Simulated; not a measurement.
# Defect calculation: Nb on the Sn site in rutile SnO2

Method: PBE, PAW (plane waves to 420 eV). A 2×2×3 supercell of 72 sites was used; the energies come from a 2×2×2 shifted sampling of its zone. Site at the start: the Sn site. Charged cells carry a point-charge image correction with potential alignment at far atoms. Dielectric constants: PBE linear response of the host. Host gap at this level: 0.68 eV. These values are not converged in cell size to better than tenths of an eV. The semilocal functional narrows the gap, so deep levels can fall outside it. Spin–orbit coupling is left out; it matters little here, as the host's band edges are mainly O 2p and Sn 5s. Each state is the lowest found from its start.

Formation energies E_f are given with the Fermi level at the valence-band maximum. Chemical conditions: O-rich (Δμ(Sn) = -4.88 eV, Δμ(Nb) = -9.27 eV, bounded by Nb2O5 (C2/c); only phases computed here count, gases as isolated molecules at 0 K); Sn-rich (Δμ(Sn) = -0.25 eV, Δμ(Nb) = -3.48 eV, bounded by litharge SnO, Nb2O5 (C2/c); only phases computed here count, gases as isolated molecules at 0 K). Reference phases: Nb: bcc Nb, Sn: beta tin.

```json
[
 {"charge": "+2*", "moment (μB)": "0.9", "largest move off a lattice site (Å)": "0.09", "image correction with alignment (eV)": "–", "E_f, O-rich (eV)": "–", "E_f, Sn-rich (eV)": "–", "above the lowest spin state (eV)": "0.00"},
 {"charge": "+1", "moment (μB)": "not spin-polarised", "largest move off a lattice site (Å)": "0.09", "image correction with alignment (eV)": "0.15", "E_f, O-rich (eV)": "-0.19", "E_f, Sn-rich (eV)": "-1.35", "above the lowest spin state (eV)": "0.00"},
 {"charge": "0*", "moment (μB)": "quenched", "largest move off a lattice site (Å)": "0.09", "image correction with alignment (eV)": "–", "E_f, O-rich (eV)": "–", "E_f, Sn-rich (eV)": "–", "above the lowest spin state (eV)": "0.00"},
 {"charge": "−1*", "moment (μB)": "not spin-polarised", "largest move off a lattice site (Å)": "0.10", "image correction with alignment (eV)": "–", "E_f, O-rich (eV)": "–", "E_f, Sn-rich (eV)": "–", "above the lowest spin state (eV)": "0.00"},
 {"charge": "−1*", "moment (μB)": "0.0", "largest move off a lattice site (Å)": "0.10", "image correction with alignment (eV)": "–", "E_f, O-rich (eV)": "–", "E_f, Sn-rich (eV)": "–", "above the lowest spin state (eV)": "0.00"}
]
```

* At this level the carrier isn't localised at the defect: at charge +2 holes occupy the valence band; at charge 0 electrons occupy the conduction band; at charge −1 electrons occupy the conduction band. Such a state is shallow or no state of the defect, and this cell gives it no level.

Starting moments that weren't kept: charge 0 began with 1 μB and ended with 0.0; charge −1 began with 2 μB and ended with 0.0.

Flagged in the runs: a doubtful potential alignment, a host whose relaxation on this sampling wasn't shown to rest.

All states together cost very roughly 2.5 core-hours.
